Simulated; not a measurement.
Start of a relaxation of polar orthorhombic HfO2 (1 0 0) on alpha cristobalite (0 0 1), 1 Ca on Hf sites and one O taken out at each interface (film strained to the substrate, started from cuts of the bulks), prepared with a machine-learned potential. That preparation took the film out of the polar phase: its inner Hf atoms have six O neighbours here, not seven, and the film has swollen along its normal:

```yaml
crystal:
  lattice:
    - [5.08305, 0.00000, 0.10604]
    - [0.00000, 5.08305, -0.06339]
    - [2.79831, 0.86435, 33.18222]
  atoms:
    - { symbol: Si, position: [0.18730, 0.11270, 0.13997] }
    - { symbol: Si, position: [0.92259, 0.69052, 0.03542] }
    - { symbol: Si, position: [0.72611, 0.18366, 0.08306] }
    - { symbol: Si, position: [0.20815, 0.60926, 0.19579] }
    - { symbol: O, position: [0.20797, 0.31886, 0.17661] }
    - { symbol: O, position: [0.43449, 0.13101, 0.10588] }
    - { symbol: O, position: [0.73202, 0.47941, 0.06377] }
    - { symbol: O, position: [0.92452, 0.16307, 0.11789] }
    - { symbol: O, position: [0.22758, 0.68838, 0.04076] }
    - { symbol: O, position: [0.16534, 0.82260, 0.16097] }
    - { symbol: O, position: [0.48799, 0.66029, 0.21410] }
    - { symbol: O, position: [0.78447, 0.98200, 0.04514] }
    - { symbol: Si, position: [0.01218, 0.09490, 0.35708] }
    - { symbol: Si, position: [0.67343, 0.69064, 0.25018] }
    - { symbol: Si, position: [0.55271, 0.18854, 0.30379] }
    - { symbol: Si, position: [0.11053, 0.59048, 0.40816] }
    - { symbol: O, position: [0.06215, 0.29656, 0.39379] }
    - { symbol: O, position: [0.24411, 0.12905, 0.32040] }
    - { symbol: O, position: [0.57933, 0.49084, 0.28805] }
    - { symbol: O, position: [0.72404, 0.15274, 0.34267] }
    - { symbol: O, position: [0.97788, 0.62962, 0.23384] }
    - { symbol: O, position: [0.01355, 0.79448, 0.37554] }
    - { symbol: O, position: [0.24347, 0.66574, 0.44602] }
    - { symbol: O, position: [0.65226, 0.98773, 0.26832] }
    - { symbol: Hf, position: [0.16697, 0.52394, 0.57985] }
    - { symbol: Hf, position: [0.62460, 0.52109, 0.64135] }
    - { symbol: Hf, position: [0.68599, 0.03482, 0.55442] }
    - { symbol: Ca, position: [0.25122, 0.02342, 0.49067] }
    - { symbol: O, position: [0.96266, 0.29560, 0.63157] }
    - { symbol: O, position: [0.49554, 0.30155, 0.59121] }
    - { symbol: O, position: [0.69742, 0.06865, 0.49517] }
    - { symbol: O, position: [0.03726, 0.25537, 0.54403] }
    - { symbol: O, position: [0.36018, 0.78821, 0.54459] }
    - { symbol: O, position: [0.82421, 0.74288, 0.59056] }
    - { symbol: O, position: [0.29552, 0.74078, 0.63203] }
    - { symbol: Hf, position: [0.04113, 0.51259, 0.75371] }
    - { symbol: Hf, position: [0.49663, 0.50992, 0.81664] }
    - { symbol: Hf, position: [0.55930, 0.01511, 0.72925] }
    - { symbol: Hf, position: [0.10475, 0.01679, 0.66683] }
    - { symbol: O, position: [0.83921, 0.28806, 0.80553] }
    - { symbol: O, position: [0.36531, 0.28769, 0.76728] }
    - { symbol: O, position: [0.43010, 0.24083, 0.67961] }
    - { symbol: O, position: [0.90288, 0.23567, 0.71836] }
    - { symbol: O, position: [0.23417, 0.79242, 0.71842] }
    - { symbol: O, position: [0.76136, 0.79237, 0.67990] }
    - { symbol: O, position: [0.69881, 0.73283, 0.76672] }
    - { symbol: O, position: [0.17211, 0.73515, 0.80493] }
    - { symbol: Hf, position: [0.93518, 0.50345, 0.92735] }
    - { symbol: Ca, position: [0.43439, 0.44435, 0.99644] }
    - { symbol: Hf, position: [0.43884, 0.99731, 0.90475] }
    - { symbol: Hf, position: [0.98214, 0.00816, 0.84082] }
    - { symbol: O, position: [0.88508, 0.58224, 0.98940] }
    - { symbol: O, position: [0.22848, 0.24536, 0.94318] }
    - { symbol: O, position: [0.30184, 0.23337, 0.85478] }
    - { symbol: O, position: [0.77890, 0.22353, 0.89505] }
    - { symbol: O, position: [0.11288, 0.77487, 0.89186] }
    - { symbol: O, position: [0.64026, 0.78880, 0.85271] }
    - { symbol: O, position: [0.57201, 0.70548, 0.93752] }
```

Calculation: PBE (plane waves to 420 eV, PAW). Spin–orbit coupling is left out; the runs are not spin-polarised. Its k-point mesh 5×5×1, Fermi–Dirac width 0.05 eV.

Held fixed: cell quantities a, b, gamma; free forces relaxed under 0.04 eV/Å.

Q: What does it relax into, and how much energy is released?

A: The energy falls by 3.193 eV, and the end has space group P1. The inner Hf atoms stay six-coordinated, so the film doesn't return to the polar orthorhombic phase.

```yaml
crystal:
  lattice:
    - [5.07912, 0.00349, 0.22618]
    - [0.00549, 5.07818, -0.23130]
    - [3.61154, -0.24784, 31.71862]
  atoms:
    - { symbol: Si, position: [0.07708, 0.14197, 0.14967] }
    - { symbol: Si, position: [0.87160, 0.70499, 0.04582] }
    - { symbol: Si, position: [0.63179, 0.20791, 0.09239] }
    - { symbol: Si, position: [0.10179, 0.66056, 0.20646] }
    - { symbol: O, position: [0.08066, 0.35594, 0.18926] }
    - { symbol: O, position: [0.32027, 0.18553, 0.11158] }
    - { symbol: O, position: [0.66545, 0.49498, 0.07171] }
    - { symbol: O, position: [0.80161, 0.17386, 0.13054] }
    - { symbol: O, position: [0.16517, 0.71472, 0.05560] }
    - { symbol: O, position: [0.08790, 0.84970, 0.16744] }
    - { symbol: O, position: [0.38535, 0.69897, 0.22344] }
    - { symbol: O, position: [0.71288, 0.99182, 0.05237] }
    - { symbol: Si, position: [0.85009, 0.21514, 0.37670] }
    - { symbol: Si, position: [0.54619, 0.76486, 0.26285] }
    - { symbol: Si, position: [0.40839, 0.28355, 0.31961] }
    - { symbol: Si, position: [0.99338, 0.71825, 0.42372] }
    - { symbol: O, position: [0.85135, 0.42896, 0.41713] }
    - { symbol: O, position: [0.09463, 0.25299, 0.33859] }
    - { symbol: O, position: [0.45548, 0.57586, 0.30192] }
    - { symbol: O, position: [0.57527, 0.23930, 0.35783] }
    - { symbol: O, position: [0.86322, 0.72642, 0.24590] }
    - { symbol: O, position: [0.84401, 0.92558, 0.39655] }
    - { symbol: O, position: [0.30682, 0.70810, 0.41488] }
    - { symbol: O, position: [0.49069, 0.06945, 0.28007] }
    - { symbol: Hf, position: [0.30341, 0.42244, 0.56231] }
    - { symbol: Hf, position: [0.73295, 0.43243, 0.63057] }
    - { symbol: Hf, position: [0.83576, 0.90609, 0.53896] }
    - { symbol: Ca, position: [0.43663, 0.93447, 0.46567] }
    - { symbol: O, position: [0.07610, 0.20508, 0.61598] }
    - { symbol: O, position: [0.62394, 0.19835, 0.57391] }
    - { symbol: O, position: [0.89732, 0.84036, 0.47339] }
    - { symbol: O, position: [0.16232, 0.15451, 0.52330] }
    - { symbol: O, position: [0.49810, 0.69311, 0.52689] }
    - { symbol: O, position: [0.95417, 0.64749, 0.57673] }
    - { symbol: O, position: [0.41563, 0.65080, 0.61765] }
    - { symbol: Hf, position: [0.11525, 0.47300, 0.74633] }
    - { symbol: Hf, position: [0.54772, 0.49445, 0.81430] }
    - { symbol: Hf, position: [0.63891, 0.96386, 0.72255] }
    - { symbol: Hf, position: [0.20553, 0.94202, 0.65457] }
    - { symbol: O, position: [0.89373, 0.26734, 0.80033] }
    - { symbol: O, position: [0.43129, 0.25399, 0.76084] }
    - { symbol: O, position: [0.52418, 0.16894, 0.66852] }
    - { symbol: O, position: [0.98356, 0.18304, 0.70798] }
    - { symbol: O, position: [0.32261, 0.73769, 0.70834] }
    - { symbol: O, position: [0.86210, 0.72090, 0.66909] }
    - { symbol: O, position: [0.77103, 0.69935, 0.76062] }
    - { symbol: O, position: [0.23272, 0.71552, 0.79988] }
    - { symbol: Hf, position: [0.94756, 0.53065, 0.93000] }
    - { symbol: Ca, position: [0.40134, 0.50555, 0.00331] }
    - { symbol: Hf, position: [0.46256, 0.01506, 0.90657] }
    - { symbol: Hf, position: [0.02720, 0.00393, 0.83832] }
    - { symbol: O, position: [0.87917, 0.58955, 0.99565] }
    - { symbol: O, position: [0.24568, 0.28415, 0.94543] }
    - { symbol: O, position: [0.34178, 0.23121, 0.85280] }
    - { symbol: O, position: [0.80627, 0.23912, 0.89483] }
    - { symbol: O, position: [0.14159, 0.78983, 0.89236] }
    - { symbol: O, position: [0.68432, 0.78546, 0.85137] }
    - { symbol: O, position: [0.58796, 0.74658, 0.94230] }
```
